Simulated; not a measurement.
Zinc-blende ZnO (metastable phase), treated with B3LYP (VWN-RPA form) (plane waves, PAW).

Settings: plane-wave cutoff 460 eV, 8×8×8 k mesh, Fermi–Dirac smearing 0.01 eV, scalar-relativistic PAW data made under PBE.

Pressure at four volumes; x = ln(V/12.228 Å³). One pressure is withheld.

```tsv
V (Å³/atom)	x	P (GPa)
11.616	-0.0513	?
11.821	-0.0339	5.32
12.228	0.0000	0.29
12.839	0.0488	-5.77
```

**Question.** Pass a parabola P(x) through the three rows shown, estimate the bulk modulus and its pressure derivative near zero pressure, and predict the withheld pressure.

**Answer.** Slopes between the rows: (0.29 − (5.32))/(0.0000 − (-0.0339)) = -148.38 and (-5.77 − (0.29))/(0.0488 − (0.0000)) = -124.18 GPa. Their difference over the span 0.0827 is c = 24.20/0.0827 = 292.6 GPa, so P(x) = 5.32 + (-148.38)(x − (-0.0339)) + 292.6 (x − (-0.0339))(x − (0.0000)). At the middle row B = −dP/dx = −[-148.38 + 292.6 × 0.0339] = 138.5 GPa, and B′ = dB/dP = 2c/B = 4.2. At x = -0.0513 the parabola gives 8.16 GPa; the run gives 8.20 GPa. The Birch–Murnaghan fit to the energies at all volumes has B0 = 137 GPa and B′ = 4.4.

Note: the relaxation could not lower the start's symmetry, so the cell can be a saddle point above a distorted one.
